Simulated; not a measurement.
```xyz
20
Lattice="4.0433 0.0000 0.0000 -2.0217 3.5016 0.0000 0.0000 0.0000 33.1837" Properties=species:S:1:pos:R:3 pbc="T T T"
Al     0.0000     0.0000     0.0033
As     0.0000     0.0000     2.4920
Al     0.0000     4.6689     3.3188
As     0.0000     4.6689     5.7990
Al     0.0000     2.3344     6.6329
As     0.0000     2.3344     9.1214
Al     0.0000     4.6689     9.9539
As     0.0000     4.6689    12.4416
Al     0.0000     2.3344    13.2744
As     0.0000     2.3344    15.7623
Al     0.0000     4.6689    16.5952
As     0.0000     4.6689    19.0829
Al     0.0000     2.3344    19.9160
As     0.0000     2.3344    22.4046
Al     0.0000     4.6689    23.2314
As     0.0000     4.6689    25.7116
Al     0.0000     0.0000    26.5455
As     0.0000     0.0000    29.0340
Al     0.0000     4.6689    29.8665
As     0.0000     4.6689    32.3541
```

Level of theory: PBE (plane waves to 420 eV, PAW). No spin–orbit coupling; PBE gaps are too small against experiment. Its k-point mesh 9×9×2, Fermi–Dirac width 0.01 eV.

Q: Which polytype is this, and how does it compare with the cubic form?

A: AlAs 10H (hchhhhhchh), stacking ACBCBCBCAC, hexagonality 80 %, space group P3m1 (a stacking that need not occur in nature); +4.4 meV/atom against 3C, layer spacing over a = 0.8207 (ideal 0.8165).
